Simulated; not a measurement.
**Point defect Ga on the Si site + 1 H in silicon**

Method: PBE, PAW (plane waves to 420 eV). Set-up: 216-site cell; 2×2×2 shifted k-points; start: the Si site; H at the bond centre; not converged in cell size.

Neighbours after relaxation, in Å: of the Ga atom: H 1.74, Si 2.37, Si 2.37, Si 2.37, Si 3.25; of the H atom: Si 1.51, Ga 1.74.

Formation energies E_f are those of the neutral cell. Chemical conditions: host crystal and elements as references (Δμ(Si) = 0.00 eV, Δμ(H) = 0.00 eV, Δμ(Ga) = 0.00 eV; H taken from its element, since no compound that bounds it was computed at this level; Ga taken from its element, since no compound that bounds it was computed at this level; only phases computed here count, gases as isolated molecules at 0 K). Reference phases: Ga: alpha gallium, H: H2 molecule in a box, Si: silicon.

The name describes the start; the neighbours show where the atoms ended.

```
charge         moment (μB)  point group  largest move off a lattice site (Å)  E_f, host crystal and elements as references (eV)
------  ------------------  -----------  -----------------------------------  -------------------------------------------------
0       not spin-polarised     near C3v                                 0.51                                               0.97
```

Point groups are those of the whole cell at tolerances of 0.03 and 0.1 Å ("near" where only the looser one holds); none is given for unsettled states.

No other site or start that was run ended lower by more than 0.1 eV.
